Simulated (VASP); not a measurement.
## SiC: energy against strain

SiC (zinc blende, F-43m, 10.159 Å³/atom and stress up to 0.16 GPa in the relaxed cell, cube axes along x, y and z) under an equal strain ε along x and y, with z held. LDA in VASP (plane waves, PAW), 600 eV, 12×12×12 Γ-centred mesh, Gaussian smearing 0.05 eV; ions are relaxed, or left where forces stay under 0.02 eV/Å, within the symmetry of each cell.

Here s stands for strain and y for E less E0.

```csv
strain (%),E less E0 (meV/atom)
-1.50,8.07
-1.00,3.57
-0.50,0.89
0.00,0.00
0.50,0.83
1.00,3.34
1.50,7.47
3.00,?
```

Using a parabola, estimate the missing y at s = 3.00 from the other rows, showing the fit.

Least squares gives y = -0.001 - 0.1657·s + 3.4543·s². Residuals (row less fit): 0.050, -0.049, -0.055, 0.001, 0.050, 0.052, -0.053; standard error 0.063 (degrees of freedom: 4). Twice the quadratic coefficient over the volume, 2 × 3.4543 meV × 10⁴ × 0.1602 / 10.159 Å³, is the elastic constants 2(C11 + C12) = 1090 ± 9 GPa (± standard error of the fit, which holds the terms cut off). At the withheld row, y = -0.001 - 0.1657 × 3.0 + 3.4543 × 3.0² = 30.591 meV/atom. The calculation gives 29.14 meV/atom, 1.451 meV/atom below the prediction (5.0 % of the range of y in the table). The row lies outside the fitted rows, so this is an extrapolation. From the scatter of the fitted rows alone, a prediction at this place has a standard error of 0.242 meV/atom, so the miss is 6.0 times that.

A polynomial of degree 3 through the 12 other runs of the series gives 29.12 there, so most of the miss is curvature that the fit leaves out. Rows are the converged runs of the series near zero and its far end; series whose fitted rows scatter by over a few per cent of the range, as at a crossing or softening among them, aren't shown in this form, nor equations of state whose B0' disagrees with the runs' pressures. Most that stay on the fit to the last digits aren't either.
